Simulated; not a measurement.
Worked calculations on one periodic cell of amorphous Si₂₄O₅₁Sb₂: Si24O51Sb2, 77 atoms, volume 1174.0 Å³, made by a melt-quench on the CHGNet potential and relaxed with DFT. O atoms were pushed apart under 1.9 Å during the dynamics, to hinder bonds among them. It is a model cell: composition and starting density were chosen by hand, and all elements were melted together. Cycles of charging were run to anneal it. Method: PBE, scalar-relativistic without spin-orbit coupling (plane waves to 420 eV, PAW). Sampling: a 2×2×2 Γ-centred mesh; Fermi-Dirac width 0.02 eV; no spin polarisation. Its volume was held where the quench left it, its shape was held as a cube, and it stands at a mean pressure of 0.8 GPa with stress components up to 2.0 GPa; the relaxation ran on the zone centre alone. Its density went from a set 2.45 to 2.45 g/cm³. The cell is small and was quenched far faster than a real film, so it is one sample of the glass.

**Question.** Count formal charges (Si +4, O -2, Sb +3). What does the count lead one to expect at the Fermi level, and what does the calculation give?

**Answer.** 24 × (+4) + 51 × (-2) + 2 × (+3) = 0. The charges balance, so the anion-derived valence states can be full and a gap can open. On this mesh the highest filled and lowest empty level lie 3.49 eV apart, the PBE gap of this cell.

Four energies for an added electron at PBE on the zone centre alone (charged cells in a uniform background, spin-polarised): neutral at the neutral geometry -57240.126 eV; charged at the neutral geometry -57233.716 eV; charged and relaxed -57234.720 eV; neutral at the charged geometry -57238.759 eV.

**Question.** Find the two relaxation energies and their sum, the reorganisation energy.

**Answer.** On charging: -57233.716 − (-57234.720) = 1.004 eV. On discharging: -57238.759 − (-57240.126) = 1.367 eV. The sum is 2.371 eV. The carrier's level spreads over 4 of the 77 atoms' worth, so it counts as localised, most on one Si atom with neighbours O 1.54 Å, O 1.60 Å, O 1.62 Å (neutral geometry). The values are uncorrected: the image energy of a point charge in this cell, 2.84 × 14.40 / (2 × 10.5) = 1.9 eV before screening, is screened by electrons alone at the fixed geometry and by ions too after relaxing, and the carrier can be spread before it relaxes, so each term can be off by up to that value times 1/ε∞, some tenths of an eV. PBE's self-interaction favours spread-out carriers, so a hybrid can localise more.

Four energies for a hole at PBE on the zone centre alone (charged cells in a uniform background, spin-polarised): neutral at the neutral geometry -57240.126 eV; charged at the neutral geometry -57242.273 eV; charged and relaxed -57242.825 eV; neutral at the charged geometry -57239.405 eV.

**Question.** Find the two relaxation energies and their sum, the reorganisation energy.

**Answer.** On charging: -57242.273 − (-57242.825) = 0.552 eV. On discharging: -57239.405 − (-57240.126) = 0.721 eV. The sum is 1.273 eV. The carrier's level spreads over 6 of the 77 atoms' worth, so it counts as localised, most on one Sb atom with neighbours O 2.01 Å, O 2.04 Å, O 2.06 Å (neutral geometry). The values are uncorrected: the image energy of a point charge in this cell, 2.84 × 14.40 / (2 × 10.5) = 1.9 eV before screening, is screened by electrons alone at the fixed geometry and by ions too after relaxing, and the carrier can be spread before it relaxes, so each term can be off by up to that value times 1/ε∞, some tenths of an eV. PBE's self-interaction favours spread-out carriers, so a hybrid can localise more.
